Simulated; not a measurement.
Mg2C (model structure, started from the fluorite type, Fm-3m, No. 225, 3 atoms in the cell; like a known high-pressure phase)

Level of theory: HSE06 (plane waves, PAW).

Numerical settings: plane-wave cutoff 460 eV, 8×8×8 k mesh, Fermi–Dirac smearing 0.05 eV, scalar-relativistic PAW data made under PBE.

Cell (relaxed with PBEsol):

Mg2C is modelled in the cubic space group Fm-3m (No. 225), the anti-fluorite structure, Pearson symbol cF12. Lattice parameters: a = 5.423 Å, b = 5.423 Å, c = 5.423 Å, α = 90.00°, β = 90.00°, γ = 90.00°. C on 4a is coordinated by 8 Mg at 2.348 Å (cubic). Mg on 8c sees 4 C at 2.348 Å (tetrahedral). (Neighbours: up to the widest gap in distance over summed covalent radii, below 1.35, at either atom; cation-cation and far metal-metal contacts left out.)
(The calculation used a cell of 3 atoms; values per cell refer to that cell.)

```yaml
band_gap: 1.40 eV (on the SCF k mesh) (indirect)
smallest_direct_gap_on_the_k_points_sampled: 2.30 eV
```

Note: cell and atoms aren't relaxed at this level (pressure -0.5 GPa).

The result took about 80 core-seconds (a rough figure).

A model structure was made by putting elements into a prototype or built by hand; here it ended with the formula and space group of a phase in our tables.

The program is a quantum-chemistry and plane-wave code.
